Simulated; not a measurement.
PBE-D3(BJ) against r2SCAN+rVV10: SnSe2, two layers a cell, second turned by 180° and not shifted, start P6_3/mmc

Start from SnSe$_{2}$ in the CdI2 type structure (space group P-3m1, No. 164; a = 3.840 Å, c = 6.006 Å; layered, stacked along the Cartesian z axis).

(Cell as relaxed with PBE-D3(BJ).)

Levels (PAW): PBE-D3(BJ) (420 eV, scalar-relativistic without spin-orbit coupling); r2SCAN+rVV10 (500 eV, no spin-orbit coupling).

Each level relaxes its own structure.

| base | PBE-D3(BJ) | r2SCAN+rVV10 |
|---|---|---|
| volume per atom | 25.57 Å³ | 26.33 Å³ |
| lattice parameter a | 7.257 bohr | 7.230 bohr |
| band gap | 0.36 eV | 0.94 eV |

The change: the layers are restacked (two layers a cell, second turned by 180° and not shifted, start P6_3/mmc; a/√3 is a third of the long diagonal of a hexagonal layer's cell, and shifts in brackets are in units of the in-plane vectors) and relaxed.

```tsv
quantity	PBE-D3(BJ)	r2SCAN+rVV10
volume per atom	29.10 Å³	29.52 Å³
band gap	0.46 eV	0.83 eV
shift of the gap caused by the change	+0.10 eV	-0.11 eV
energy relative to the base (σ→0)	+41 meV/atom	+31 meV/atom
```

PBE-D3(BJ)'s volume per atom lies 0.42 Å³ below r2SCAN+rVV10's (1.4 %); PBE-D3(BJ)'s band gap lies 0.37 eV below r2SCAN+rVV10's; PBE-D3(BJ)'s shift of the gap caused by the change lies 0.21 eV above r2SCAN+rVV10's; PBE-D3(BJ)'s energy relative to the base lies 10 meV/atom above r2SCAN+rVV10's. Neither level is exact; r2SCAN+rVV10 is the comparison here, not a measurement.

Stability against distortions was not tested.
